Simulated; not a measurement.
A periodic model of amorphous In9Ga9Zn9O36H4: The frame is taken from the quench, at a set temperature of 300 K (mean kinetic temperature of the stretch 367 K), run with the CHGNet potential and a short-range wall. O atoms were pushed apart under 1.9 Å during the dynamics, to hinder bonds among them. The volume is set by the preparation, not predicted. It is a model cell: composition and starting density were chosen by hand, and all elements were melted together. Formal charges leave 4 electrons over. The stretch lasted under a few ps.

```
Ga9In9Zn9H4O36
1.0
    9.34170     0.00000     0.00000
    0.00000     9.34170     0.00000
    0.00000     0.00000     9.34170
In Ga Zn O H
9 9 9 36 4
Direct
  0.62058   0.14465   0.44332
  0.24719   0.77269   0.23355
  0.31908   0.55137   0.56074
  0.80256   0.21253   0.75195
  0.62570   0.06853   0.07941
  0.65263   0.87420   0.71589
  0.05783   0.59558   0.99391
  0.96913   0.68205   0.64357
  0.53437   0.46502   0.19048
  0.32936   0.91881   0.60402
  0.16317   0.38961   0.79525
  0.27916   0.20965   0.42308
  0.77310   0.87135   0.34833
  0.00859   0.00701   0.58250
  0.84930   0.31890   0.08099
  0.99646   0.31610   0.49499
  0.48559   0.23405   0.75932
  0.01772   0.08391   0.20802
  0.28763   0.96516   0.90541
  0.69241   0.47974   0.60163
  0.86416   0.58892   0.29446
  0.70258   0.54327   0.89032
  0.00074   0.97149   0.88857
  0.37983   0.67211   0.88417
  0.27114   0.21088   0.05788
  0.20460   0.45521   0.25833
  0.52359   0.71625   0.39239
  0.45603   0.12928   0.92294
  0.65217   0.29785   0.16171
  0.81886   0.01624   0.23354
  0.82783   0.20679   0.51598
  0.01210   0.31392   0.71077
  0.81497   0.15581   0.96550
  0.09225   0.12856   0.45014
  0.53574   0.59310   0.56159
  0.60648   0.09959   0.67649
  0.77493   0.67146   0.74084
  0.16142   0.59657   0.74119
  0.92916   0.84216   0.47604
  0.62272   0.90302   0.47138
  0.38582   0.58661   0.30068
  0.16684   0.96433   0.71338
  0.42404   0.84025   0.75424
  0.86029   0.50045   0.02549
  0.66039   0.86631   0.96708
  0.29920   0.77647   0.46956
  0.88150   0.50715   0.50456
  0.34551   0.35526   0.70654
  0.93683   0.79490   0.97512
  0.45454   0.91564   0.18651
  0.86702   0.98622   0.73616
  0.19873   0.39444   0.45370
  0.39103   0.06580   0.48833
  0.12627   0.06845   0.02516
  0.53799   0.58785   0.99397
  0.34312   0.28425   0.24351
  0.21989   0.76987   0.00174
  0.11133   0.92969   0.27538
  0.19165   0.40439   0.99165
  0.99221   0.28433   0.21844
  0.64254   0.36699   0.77804
  0.06351   0.60453   0.22771
  0.70935   0.69939   0.26337
  0.05763   0.88613   0.35644
  0.58017   0.81003   0.01078
  0.41971   0.94941   0.28178
  0.83238   0.79700   0.96943
```

Computed with PBE, scalar-relativistic without spin-orbit coupling (plane waves to 420 eV, PAW). Sampling: the zone centre alone; Fermi-Dirac width 0.02 eV; no spin polarisation.

What static pressure (without the ions' kinetic part) does the frame have on this sampling and cutoff?

5.46 GPa

Give the DFT forces beside those of the CHGNet potential, and the mean absolute difference of the components.


```csv
atom,Fx,Fy,Fz,Fx CHGNet,Fy CHGNet,Fz CHGNet
In1,-0.49,0.70,-0.77,-0.29,-0.36,0.06
In2,1.30,-1.35,-1.16,1.10,-1.11,-0.97
In3,0.45,0.84,0.48,0.59,0.62,0.25
In4,0.65,-0.63,-0.86,0.47,-0.50,-0.75
In5,0.14,-0.20,0.24,0.04,-0.39,-0.12
In6,0.32,-0.48,0.36,0.31,-0.35,0.33
In7,0.06,2.08,0.27,0.08,1.73,0.53
In8,0.22,-0.45,-0.57,-0.16,-0.42,-0.50
In9,-1.20,1.14,-0.59,-0.98,1.00,-0.61
Ga10,-0.51,-0.21,-1.10,-0.43,-0.27,-0.87
Ga11,1.69,0.29,0.15,1.57,0.02,0.37
Ga12,0.66,-0.31,-0.40,0.20,-0.13,-0.62
Ga13,0.15,-0.91,0.19,-0.12,-0.82,0.17
Ga14,-1.04,-0.55,0.55,-0.65,-0.40,0.55
Ga15,-0.75,-1.61,1.12,-0.31,-1.40,0.97
Ga16,-1.08,0.99,0.16,-0.75,0.92,0.08
Ga17,0.46,0.21,0.31,0.34,0.16,0.30
Ga18,-1.59,0.88,-0.62,-1.15,1.20,-0.69
Zn19,0.52,-0.55,0.33,0.46,-0.40,0.23
Zn20,0.52,0.25,-0.32,0.69,0.11,-0.22
Zn21,1.79,-1.03,0.52,1.63,-1.07,0.39
Zn22,0.21,0.39,0.00,0.30,0.21,-0.10
Zn23,-0.17,-0.31,1.02,0.08,0.00,0.88
Zn24,-0.14,-0.13,0.59,0.09,0.10,0.60
Zn25,0.69,0.82,0.05,0.57,0.54,0.02
Zn26,-0.44,-0.33,-1.25,-0.34,-0.22,-1.17
Zn27,0.86,0.99,0.46,0.66,0.74,0.31
O28,-1.77,-0.31,1.59,-1.48,-0.30,1.44
O29,1.90,-1.34,-0.75,1.53,-1.43,-0.38
O30,0.43,1.04,-0.93,0.46,0.98,-0.90
O31,1.18,0.02,0.85,0.44,-0.08,0.37
O32,-0.86,-0.81,-0.71,-0.70,-0.57,-0.86
O33,0.48,0.54,0.75,0.19,0.44,0.89
O34,-0.02,1.06,-0.06,-0.01,0.92,0.12
O35,-0.45,0.21,-0.22,-0.79,0.26,0.00
O36,-0.21,0.22,0.57,0.08,0.23,-0.12
O37,-1.20,0.19,-0.07,-0.59,0.15,-0.23
O38,0.49,-0.57,0.22,0.39,-0.62,-0.04
O39,1.27,0.46,0.24,0.81,0.24,0.32
O40,0.01,-0.68,0.52,0.04,-0.24,0.46
O41,-0.46,-0.47,-0.98,-0.54,-0.31,-0.89
O42,-0.91,0.43,-0.25,-0.70,0.26,-0.26
O43,0.73,-0.31,1.03,0.45,-0.35,1.07
O44,-0.60,0.28,-0.43,-0.59,0.18,-0.38
O45,-0.96,0.47,-0.07,-0.97,0.41,-0.01
O46,-0.31,-0.50,-0.17,-0.36,-0.35,0.07
O47,0.66,-0.60,-0.95,0.74,-0.24,-0.42
O48,-1.11,0.01,-0.17,-1.25,0.53,-0.12
O49,0.80,-0.23,0.09,0.79,-0.51,0.18
O50,-0.71,0.08,0.86,-0.66,-0.02,0.64
O51,0.65,0.19,-1.38,0.44,0.17,-1.46
O52,-1.53,-0.61,1.23,-1.23,-0.48,1.32
O53,-0.84,0.43,0.08,-0.19,0.67,-0.22
O54,-0.07,0.27,0.16,-0.03,0.27,0.16
O55,-1.53,0.07,0.39,-1.52,-0.01,0.52
O56,-0.50,-0.29,-0.62,-0.04,-0.25,-0.27
O57,1.48,-0.43,-0.06,1.21,-0.47,-0.31
O58,-0.26,-0.29,0.64,-0.27,-0.30,0.52
O59,0.12,-0.23,-0.35,0.02,0.04,-0.56
O60,0.07,-0.43,0.26,-0.01,-0.52,0.16
O61,0.30,0.49,-0.15,0.16,0.45,-0.06
O62,0.65,0.26,0.04,0.46,0.35,0.08
O63,-1.19,0.30,0.22,-1.07,0.69,0.23
H64,-0.42,0.05,0.21,-0.25,-0.03,0.14
H65,1.04,-0.01,-0.44,0.90,0.08,-0.38
H66,0.87,0.61,-0.54,0.69,0.38,-0.42
H67,-0.48,-0.11,0.20,-0.55,-0.10,0.14
```
(forces in eV/Å)
Mean absolute difference 0.172 eV/Å against an r.m.s. DFT component of 0.72 eV/Å.
